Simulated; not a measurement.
# (Al,Ti)N: AlTi7N8

A 32-atom cell of (Al,Ti)N started in the rock salt structure, site fractions Al 0.125, Ti 0.875, short-range order -0.05 in the first shell of the mixed sites (0 is random, a negative value favours unlike neighbours), space group Fmmm at the end, an ordered arrangement that its symmetry holds.

The mixing enthalpy is taken against the end members in the rock salt type (which need not be the stable form of AlN), relaxed in the same cell and mesh.

Level of theory: PBE (plane waves to 420 eV, PAW). No spin–orbit coupling; the runs are not spin-polarised. Its k-point mesh 4×4×4, Fermi–Dirac width 0.05 eV.

| Quantity | Result |
|---|---|
| volume per atom | 9.46 Å³ |
| N–Ti bonds | 2.125 Å on average, from 2.082 to 2.185 (84) |
| Al–N bonds | 2.051 Å on average, from 2.036 to 2.061 (12) |
| mixing enthalpy per site of the mixed sublattice | 64 meV |
| departure of the mean lattice parameter from Vegard's line | under 0.15 % |

```yaml
crystal:
  lattice:
    - [-4.22724, 4.23114, 4.22724]
    - [4.23077, -4.23114, 4.23077]
    - [4.22724, 4.23114, -4.22724]
  atoms:
    - { symbol: Ti, position: [0.00187, 0.25332, 0.75145] }
    - { symbol: Ti, position: [0.00191, 0.49583, 0.50191] }
    - { symbol: Al, position: [0.99743, 0.75000, 0.25257] }
    - { symbol: Ti, position: [0.25607, 0.00417, 0.75607] }
    - { symbol: Ti, position: [0.00161, 0.00322, 0.00161] }
    - { symbol: Ti, position: [0.25145, 0.25332, 0.50187] }
    - { symbol: Ti, position: [0.24839, 0.49678, 0.24839] }
    - { symbol: Ti, position: [0.49818, 0.75000, 0.75182] }
    - { symbol: Ti, position: [0.25182, 0.75000, 0.99818] }
    - { symbol: Ti, position: [0.50161, 0.00322, 0.50161] }
    - { symbol: Ti, position: [0.49855, 0.24668, 0.24813] }
    - { symbol: Ti, position: [0.74839, 0.49678, 0.74839] }
    - { symbol: Ti, position: [0.49393, 0.49583, 0.99393] }
    - { symbol: Al, position: [0.75257, 0.75000, 0.49743] }
    - { symbol: Ti, position: [0.74809, 0.00417, 0.24809] }
    - { symbol: Ti, position: [0.74813, 0.24668, 0.99855] }
    - { symbol: N, position: [0.50751, 0.75000, 0.25695] }
    - { symbol: N, position: [0.49983, 0.99965, 0.99983] }
    - { symbol: N, position: [0.50012, 0.25000, 0.74988] }
    - { symbol: N, position: [0.75671, 0.51341, 0.25671] }
    - { symbol: N, position: [0.50887, 0.50898, 0.50011] }
    - { symbol: N, position: [0.75695, 0.75000, 0.00751] }
    - { symbol: N, position: [0.74989, 0.99102, 0.74113] }
    - { symbol: N, position: [0.00012, 0.25000, 0.24988] }
    - { symbol: N, position: [0.74988, 0.25000, 0.50012] }
    - { symbol: N, position: [0.00011, 0.50898, 0.00887] }
    - { symbol: N, position: [0.99305, 0.75000, 0.74249] }
    - { symbol: N, position: [0.24113, 0.99102, 0.24989] }
    - { symbol: N, position: [0.99329, 0.98659, 0.49329] }
    - { symbol: N, position: [0.24988, 0.25000, 0.00012] }
    - { symbol: N, position: [0.25017, 0.50035, 0.75017] }
    - { symbol: N, position: [0.24249, 0.75000, 0.49305] }
```
